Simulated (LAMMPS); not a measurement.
LAMMPS 22 Jul 2025, classical MD, Stillinger-Weber (GaN.sw): GaN, 110592 atoms.

task: MD, nve
potential: Stillinger-Weber, GaN.sw
copies of the repeat unit: 24×24×24
shape (slab and sphere leave vacuum in the box): bulk
temperature: 800 K
steps: 600
timestep: 1 fs
neighbor skin: 2 Å
neigh_modify: every 1 delay 0 check yes
thermo: 10
newton: on (default)
atom_modify sort (bins of 2 Å where set): 1000 (default)
comm_style: brick (default)
box: 76.5 × 132.6 × 124.4 Å
start: generated wurtzite lattice, warmed in an untimed run
compared values: energy and forces of the first step, drift over the run

Hardware: Arm Neoverse V2, 96 cores on 1 socket, no SMT, 1 L3 cache group.

Times are wall-clock medians of two to five runs, from launch to exit, with nothing else on the machine. Unless noted, each process is bound to its own block of adjacent cores. The build: PyPI wheel: MPICH, OPENMP and OPT packages; another build can shift the numbers. Scratch files lie in a memory file system. A preparatory run goes ahead and isn't timed.

Started as
```bash
# ahead of the timed run: OMP_NUM_THREADS=1 mpirun -np 48 lmp -in in.warm -log none -nocite
OMP_NUM_THREADS=1 mpirun -np 48 lmp -in in.lmp -log log.lammps -nocite
```
(48 ranks, steps = 600, timestep = 1 fs) it takes 4.0 s and 0 neighbour list builds.

How long does it take after this change: steps = 2400, timestep = 0.25 fs?

About 15 s (2 runs within 1 %): 3.8× as long. The largest move is in pair forces (Pair): 3.6 s to 14 s. The steps go from 600 to 2400. Both runs cover 0.6 ps from the same start, so the energy and forces of the first step agree. The total energy drifts by -0.0021 meV/atom at 1 fs and by -0.00018 meV/atom at 0.25 fs.
